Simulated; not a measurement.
A self-consistent single point of GeS2 (I-42d, 6 atoms in the cell) with the unnamed code.

Computed with HSE06, default PAW files made with PBE (plane waves; the unnamed code).

```yaml
crystal:
  lattice:
    - [-2.89540, 2.89540, 4.57071]
    - [2.89540, -2.89540, 4.57071]
    - [2.89540, 2.89540, -4.57071]
  atoms:
    - { symbol: Ge, position: [0.00000, 0.00000, 0.00000] }
    - { symbol: Ge, position: [0.75000, 0.25000, 0.50000] }
    - { symbol: S, position: [0.64707, 0.62500, 0.52207] }
    - { symbol: S, position: [0.37500, 0.89707, 0.02207] }
    - { symbol: S, position: [0.10293, 0.12500, 0.47793] }
    - { symbol: S, position: [0.87500, 0.35293, 0.97793] }
```

Reference input (self-consistent single point, DFT, HSE06, plane waves, default PAW files made with PBE): basis.ecutwfc = 420 eV; kpoints.mp_grid.grid = 4 4 4; hamiltonian.xc = hse06; hamiltonian.pseudopotentials = {kind: paw} (the program's default PAW files); scf.occupations.method = fixed. This run's input differs from it in these lines:

```diff
@@ -22,2 +22,3 @@
   occupations: { method: fixed }
+  exx: { singularity: gygi_baldereschi }
 output:
```

Output (repeated stretches shortened):

```
   [... inner SCF lines left out ...]
SCF 1 stopped early in 3 iterations: F = -12200.099902 eV  dr2 = 5.40e-5
Functional: x = pbe(κ = 0.804, μ = 0.2195149727645171) + 0.25 (exact − pbe) at short range (hse, ω = 0.20786987370883472 Å⁻¹), c = pbe(β = 0.06672455060314922); HSE06 as pw.x's `hse` composes it (authors' and Libxc's form: `xc: wpbeh`)
Exchange kernel: α = 0.2500, screened, ω = 0.2079 Å⁻¹, Gygi–Baldereschi correction, v(0) = 1046.9322 eV·Å³, q-mesh 4×4×4, nearest image of the exchange supercell L = 23.16 Å, pair-density grid 24×24×24, without the augmentation charges, whose [...]
SCF 2 stopped early in 7 iterations: F = -12203.950297 eV  dr2 = 3.38e-6
hybrid outer 1: dexx = +2.239e-2 eV, tail = 7.87e-5 eV
Exchange kernel: α = 0.2500, screened, ω = 0.2079 Å⁻¹, Gygi–Baldereschi correction, v(0) = 1046.9322 eV·Å³, q-mesh 4×4×4, nearest image of the exchange supercell L = 23.16 Å, pair-density grid 24×24×24, without the augmentation charges, whose [...]
SCF 3 converged in 5 iterations: F = -12203.950695 eV  dr2 = 2.03e-9
hybrid outer 2: dexx = +1.058e-6 eV, tail = 4.08e-8 eV, Δε = 1.85e-3 eV (about 6.27e-5 eV left of the loop's levels), ΔF = 2.77e-3 eV/Å (tail 5.62e-4)
hybrid SCF converged: 2 outer / 12 inner (+3 warm-up), last move |dexx| = 1.06e-6 eV, tail = 4.08e-8 eV
Stability not checked (fock_operator)
Free energy (F): -12203.950695 eV
Frozen-core exchange: fock
Internal energy: -12203.950695 eV  (E = F + TS)
E sigma→0 (E₀):  -12203.950695 eV
Fermi energy:    2.715419 eV
--- Forces (eV/Å), atoms counted from 1 ---
  atom   1  Ge     0.00000000     0.00000000     0.00000000
  atom   2  Ge     0.00000000     0.00000000     0.00000000
  atom   3  S      0.00000000     0.62314993     0.00000000
  atom   4  S      0.62314993     0.00000000     0.00000000
  atom   5  S      0.00000000    -0.62314993     0.00000000
  atom   6  S     -0.62314993    -0.00000000     0.00000000
--- Stress (GPa, compression-positive) ---
       -3.798812      -0.000000       0.000000
       -0.000000      -3.798812       0.000000
        0.000000       0.000000      -2.529791
  P = ⅓ Tr σ = -3.3758 GPa (-33.758 kbar)
  The stress holds the Pulay correction. Without it, at fixed plane waves, as pw.x and ABINIT print it: P = -3.3954 GPa
```

The run converged, with 15 iterations in all over 3 SCF loops. Against the reference run the pressure stays at -3.38 GPa, the largest force stays at 0.623 eV/Å and the gap on the mesh stays at 3.504 eV.

The starting cell comes from a database of computed structures (which also holds hypothetical and non-ambient phases and stackings), without a prior relaxation at this level. Its lattice was rescaled by a random factor within 2.5 % of one. With a pressure of about -3 GPa the cell is away from its equilibrium volume at this level. The unnamed code's pressure includes its estimate of the finite-basis (Pulay) stress.

Cost on one core of a shared machine: roughly 2 min.

Keys are those of the unnamed code.
